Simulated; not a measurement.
System: O vacancy in spinel ZnGa2O4 (charge state +2). These are PBE, PAW (plane waves to 420 eV) values and carry that method's errors.

Cell of 56 host sites held at the relaxed PBE lattice; the Γ point alone; Fermi-Dirac width 0.01 eV, spin-restricted; finite-size errors left in. No zero-point or tunnelling terms. The charge state is imposed; whether it is stable for some Fermi level was not computed. Forms of the defect that were not tried may lie lower.

Barriers: single points on a 2×2×2 k-point mesh shifted by half a step at the bands' geometries (they differ from the bands' own by up to 0.06 eV, and are uncertain by about as much).

The step: one O atom jumps into the vacancy from a nearby O site; the atom moves 3.30 Å along (-0.28, 0.00, -0.28) of the unit cell; the moving atom starts with neighbours 2 Ga at 2.01, Ga at 2.02; Zn at 1.90 Å and ends with 2 Ga at 2.01, Ga at 2.02; Zn at 1.90 Å.

Task: Estimate the migration barrier of this step that PBE, PAW returns for this input.

Result: 2.55 eV, the same both ways. At the saddle the moving atom has neighbours 2 Ga at 2.13; Zn at 1.81 Å. The saddle point's order was not checked, and it lies on a symmetry element of the cell, where a band can be held.
